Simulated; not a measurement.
Al₄C₃ (R-3m, No. 166), treated with r²SCAN+rVV10 (PAW).

Settings: plane-wave cutoff 560 eV, 12×12×12 k mesh, Fermi–Dirac smearing 0.01 eV, scalar-relativistic PAW data made under PBE.

Cell (relaxed at this level):

```cif
data_C9Al12
_chemical_formula_sum 'Al12 C9'
_space_group_name_H-M_alt 'R-3m :H'
_space_group_IT_number 166
_space_group_name_Hall '-R 3 2"'
_cell_length_a 3.33363
_cell_length_b 3.33363
_cell_length_c 24.92421
_cell_angle_alpha 90.000
_cell_angle_beta 90.000
_cell_angle_gamma 120.000
loop_
_atom_site_label
_atom_site_type_symbol
_atom_site_symmetry_multiplicity
_atom_site_Wyckoff_symbol
_atom_site_fract_x
_atom_site_fract_y
_atom_site_fract_z
_atom_site_occupancy
Al1 Al 6 c 0.00000 0.00000 0.13010 1
Al2 Al 6 c 0.00000 0.00000 0.29349 1
C1 C 6 c 0.00000 0.00000 0.21674 1
C2 C 3 a 0.00000 0.00000 0.00000 1
```
(The calculation used a cell of 7 atoms; values per cell refer to that cell.)

**Question.** Give the computed direct gap at Γ, bulk modulus B0, smallest direct gap on the k points sampled, band gap and pressure derivative B′ of the bulk modulus.

**Answer.** 
direct gap at Γ: 3.52 eV
bulk modulus B0: 172 GPa
smallest direct gap on the k points sampled: 2.38 eV
band gap: 1.68 eV (indirect)
pressure derivative B′ of the bulk modulus: 3.8

Note: the bulk modulus comes from volumes at which shape and atoms were relaxed.
